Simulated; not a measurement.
Given:

```
BP
1.0
    3.14947     0.00000     0.00000
   -1.57474     2.72752     0.00000
    0.00000     0.00000     5.22695
B P
2 2
Direct
  0.66667   0.33333   0.50055
  0.33333   0.66667   0.00055
  0.66667   0.33333   0.87445
  0.33333   0.66667   0.37445
```

Method: PBEsol with spin-orbit coupling, rigid bands (plane waves, PAW). Condition of this run: hydrostatic pressure 5 GPa (the target of the relaxation). How the cell was made: cell and atoms relaxed with PBEsol, then loaded as said.

Question: Predict the electron conductivity mass (n e² τ/σ) at 300 K, by direction if it differs.

Answer: 0.42 (x), 0.42 (y), 0.24 (z) mₑ.

Question: Predict the hole conductivity mass (n e² τ/σ) at 300 K, by direction if it differs.

Answer: 0.43 (x), 0.43 (y), 0.59 (z) mₑ.

Question: And the band gap?

Answer: 0.68 eV at this level; semilocal functionals usually fall short of the measured gap.

Rigid bands, one relaxation time for all states, no polarons.

BP under load (space group P6_3mc) is not the form stable at room temperature and pressure; it is a metastable, high-pressure, high- or low-temperature or hypothetical form.
